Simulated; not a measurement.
**Antifluorite Na2S**

Calculation: LC-ωPBE (plane waves, PAW).

Settings: plane-wave cutoff 460 eV, 8×8×8 k mesh, Fermi–Dirac smearing 0.01 eV, scalar-relativistic PAW data made under PBE.

Cell (relaxed at this level):

Space group Fm-3m (No. 225); a = b = c = 6.484 Å, α = β = γ = 90.00°

```tsv
atom	site	symmetry	x	y	z
Na	8c	-43m	0.2500	0.2500	0.2500
S	4a	m-3m	0.0000	0.0000	0.0000
```
(The calculation used a cell of 3 atoms; values per cell refer to that cell.)

```json
{
 "bulk_modulus": "32.1 GPa",
 "band_gap": "8.44 eV (on the SCF k mesh) (direct)",
 "pressure derivative B′ of the bulk modulus": "4.2"
}
```

Computed values are for the static lattice.

The result took about 23 core-minutes (a rough figure).
